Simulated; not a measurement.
Start from Ti in the hcp (Mg type) structure (space group P6_3/mmc, No. 194; relaxed with 0.1 eV smearing).

```xyz
2
Lattice="2.9398 0.0000 0.0000 -1.4699 2.5459 0.0000 0.0000 0.0000 4.6540" Properties=species:S:1:pos:R:3 pbc="T T T"
Ti     0.0000     1.6973     3.4905
Ti     1.4699     0.8486     1.1635
```

Cartesian axes are those of the cell as printed.

Calculations: PBE, spin-orbit coupling left out.

One change was made to it. Results:

```
quantity                                     base               after
-----------------------------  ------------------  ------------------
space group                    P6_3/mmc (No. 194)  P6_3/mmc (No. 194)
pressure                                  0.0 GPa            -4.5 GPa
shortest interatomic distance          5.443 bohr          5.408 bohr
```

**Question.** What was done to the base?
A. 2 GPa uniaxial compression along x
B. strain tensor (xx, yy, zz, yz, xz, xy) = (−1.03, +1.12, −0.83, +0.18, +0.85, +0.22) %
C. biaxial strain +4.03 %, plane normal [001], cell height relaxed

**Answer.** C, biaxial strain +4.03 %, plane normal [001], cell height relaxed. For comparison, the pressure in the other runs: strain tensor (xx, yy, zz, yz, xz, xy) = (−1.03, +1.12, −0.83, +0.18, +0.85, +0.22) % gives 0.9 GPa.

Relaxations keep the symmetry that start and load share; stability was not tested. The cell may lie outside the range where this phase exists. Run without spin polarisation: Ti.
